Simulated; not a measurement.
**What Se → Pt does to MoSe2**

Start from MoSe$_{2}$ in the 2H-MoS2 type structure (space group P6_3/mmc, No. 194; a = 3.2277 Å, c = 12.3457 Å; layered, stacked along the Cartesian z axis).

It is then changed as follows: full substitution Se → Pt; the structure is relaxed again.

Method: plane-wave PAW DFT at the PBEsol-D3(BJ) level (unnamed code 420 eV), no SOC, earlier PAW set. Settings: 19×19×4 k-points, 0.05 eV Fermi–Dirac smearing, for the changed cell.

The volume per atom decreases by 3.907 Å³ (18.56 Å³ → 14.66 Å³) and the density grows by 10.79 g/cm³ (7.57 g/cm³ → 18.36 g/cm³). The lattice parameter a decreases by 0.8746 bohr, from 6.099 bohr to 5.225 bohr and the c/a ratio rises by 0.979, from 3.825 to 4.804. The space group remains P6_3/mmc (No. 194) and the shortest interatomic distance rises by 0.318 bohr, from 4.729 bohr to 5.047 bohr. The band gap changes from 0.54 eV to zero.

Stability against distortions was not tested. The hexagonal structure relaxed here is hypothetical for MoPt2; the known compound MoPt2 is orthorhombic (Immm). The final runs are not spin-polarised. On relaxing, MoPt2 kept the space group but left the parent's layered structure type: the gap between the layers closed, and each atom has twelve near neighbours, as in a close-packed metal.
